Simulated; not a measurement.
## SrCl2: energy against strain

SrCl2 (fluorite, Fm-3m, 29.089 Å³/atom at rest) under an equal strain ε in the (001) plane with the normal axis free, as in a coherent film. PBE in a plane-wave DFT program (PAW, default set), 420 eV, 8×8×8 Γ-centred mesh, Fermi-Dirac smearing 0.05 eV; ions are relaxed within the symmetry of each cell.

Here s stands for strain and y for E less E0.

| strain (%) | E less E0 (meV/atom) |
|---|---|
| -3.00 | ? |
| -1.50 | 3.16 |
| -1.00 | 1.40 |
| -0.50 | 0.35 |
| 0.00 | 0.00 |
| 0.50 | 0.33 |
| 1.00 | 1.33 |
| 1.50 | 2.97 |

Fit y against s with a parabola, and predict the withheld value at s = -3.00.

Least squares gives y = 0.000 - 0.0521·s + 1.3624·s². Residuals (row less fit): 0.016, -0.015, -0.017, 0.000, 0.015, 0.020, -0.017; standard error 0.021 (degrees of freedom: 4). Twice the quadratic coefficient over the volume, 2 × 1.3624 meV × 10⁴ × 0.1602 / 29.089 Å³, is twice the biaxial elastic modulus of this plane = 150 ± 1.0 GPa. At the withheld row, y = 0.000 - 0.0521 × (-3.0) + 1.3624 × (-3.0)² = 12.418 meV/atom. The calculation gives 12.99 meV/atom, 0.572 meV/atom above the prediction (4.4 % of the range of y in the table). The row lies outside the fitted rows, so this is an extrapolation. From the scatter of the fitted rows alone, a prediction at this place has a standard error of 0.078 meV/atom, so the miss is 7.3 times that.

One order more, fitted to all 13 runs of the series, follows each within 0.01, so the miss is the next term of a smooth law. Rows are the converged runs of the series near zero and its far end; series whose fitted rows scatter by over a few per cent of the range, as at a crossing or softening among them, aren't shown in this form. Most that stay on the fit to the last digits aren't either.
